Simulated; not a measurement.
## Ge: energy against strain

Ge (diamond, Fd-3m, 23.909 Å³/atom at rest, cube axes along x, y and z) under a strain ε along a cube axis (axis z), the other axes held. PBE in a plane-wave DFT program (PAW, default set), 420 eV, 14×14×14 Γ-centred mesh, Fermi-Dirac smearing 0.05 eV; ions are relaxed within the symmetry of each cell.

Here s stands for strain and y for E less E0.

| strain (%) | E less E0 (meV/atom) |
|---|---|
| -1.50 | 1.72 |
| -1.00 | 0.75 |
| -0.50 | 0.18 |
| 0.00 | 0.00 |
| 0.50 | 0.21 |
| 1.00 | 0.79 |
| 1.50 | 1.75 |
| 3.00 | ? |

Using a parabola, estimate the missing y at s = 3.00 from the other rows, showing the fit.

Least squares gives y = 0.001 + 0.0143·s + 0.7705·s². Residuals (row less fit): 0.007, -0.007, -0.006, -0.001, 0.009, 0.004, -0.006; standard error 0.008 (degrees of freedom: 4). Twice the quadratic coefficient over the volume, 2 × 0.7705 meV × 10⁴ × 0.1602 / 23.909 Å³, is the elastic constant C11 = 103 ± 0.5 GPa. At the withheld row, y = 0.001 + 0.0143 × 3.0 + 0.7705 × 3.0² = 6.978 meV/atom. The calculation gives 6.73 meV/atom, 0.248 meV/atom below the prediction (3.7 % of the range of y in the table). The row lies outside the fitted rows, so this is an extrapolation. From the scatter of the fitted rows alone, a prediction at this place has a standard error of 0.032 meV/atom, so the miss is 7.8 times that.

One order more, fitted to all 13 runs of the series, follows each within 0.01, so the miss is the next term of a smooth law. This level leaves no gap over 0.05 eV at strain -0.50, 0.00, 0.50, 1.00, 1.50, 3.00, where the mesh may be coarse. Rows are the converged runs of the series near zero and its far end; series whose fitted rows scatter by over a few per cent of the range, as at a crossing or softening among them, aren't shown in this form. Most that stay on the fit to the last digits aren't either.
